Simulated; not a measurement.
## Ge, alloy series

The parent structure is Ge in the diamond structure (space group Fd-3m, No. 227).

```cif
data_Ge8
_chemical_formula_sum 'Ge8'
_space_group_name_H-M_alt 'Fd-3m :1'
_space_group_IT_number 227
_space_group_name_Hall 'F 4d 2 3 -1d'
_cell_length_a 5.76168
_cell_length_b 5.76168
_cell_length_c 5.76168
_cell_angle_alpha 90.000
_cell_angle_beta 90.000
_cell_angle_gamma 90.000
loop_
_atom_site_label
_atom_site_type_symbol
_atom_site_symmetry_multiplicity
_atom_site_Wyckoff_symbol
_atom_site_fract_x
_atom_site_fract_y
_atom_site_fract_z
_atom_site_occupancy
Ge1 Ge 8 a 0.00000 0.00000 0.00000 1
```
(The calculation used a cell of 2 atoms; values per cell refer to that cell.)

The other end (x = 1) is Sn in the diamond structure (space group Fd-3m, No. 227): 36.85 Å³/atom, gap zero.

Sn replaces a fraction x of Ge; each row is one arrangement (x, atoms in the cell, starting space group or random), fully relaxed.

All numbers come from PBE, without spin-orbit coupling.

Notes on the quantities. mixing energy: to 0.01 eV only: unlike meshes or grids.

```json
[
 {"change": "base", "volume per atom": "23.91 Å³", "mixing energy": "–"},
 {"change": "x(Sn) = 0.333, 6 atoms, P-3m1", "volume per atom": "28.14 Å³", "mixing energy": "+0.09 eV/atom"},
 {"change": "x(Sn) = 0.375, 8 atoms, Amm2", "volume per atom": "28.54 Å³", "mixing energy": "+0.06 eV/atom"},
 {"change": "x(Sn) = 0.5, 8 atoms, C2/m", "volume per atom": "29.94 Å³", "mixing energy": "+0.05 eV/atom"},
 {"change": "x(Sn) = 0.5, 6 atoms, P3m1", "volume per atom": "30.28 Å³", "mixing energy": "+0.08 eV/atom"},
 {"change": "x(Sn) = 0.625, 8 atoms, Cm", "volume per atom": "31.62 Å³", "mixing energy": "+0.04 eV/atom"},
 {"change": "x(Sn) = 0.625, 8 atoms, Pm", "volume per atom": "31.65 Å³", "mixing energy": "+0.03 eV/atom"},
 {"change": "x(Sn) = 0.667, 6 atoms, P-3m1", "volume per atom": "32.58 Å³", "mixing energy": "+0.09 eV/atom"},
 {"change": "x(Sn) = 0.75, 8 atoms, Cm", "volume per atom": "33.32 Å³", "mixing energy": "+0.03 eV/atom"},
 {"change": "x(Sn) = 0.833, 6 atoms, I-4m2", "volume per atom": "34.53 Å³", "mixing energy": "+0.03 eV/atom"}
]
```

These are small ordered cells, not random alloys; other orderings at the same x differ. Whether these cells are dynamically stable was not tested. All final runs are without spin polarisation. The zero or small gap of Ge and Sn5Ge3 can change with the level of theory.
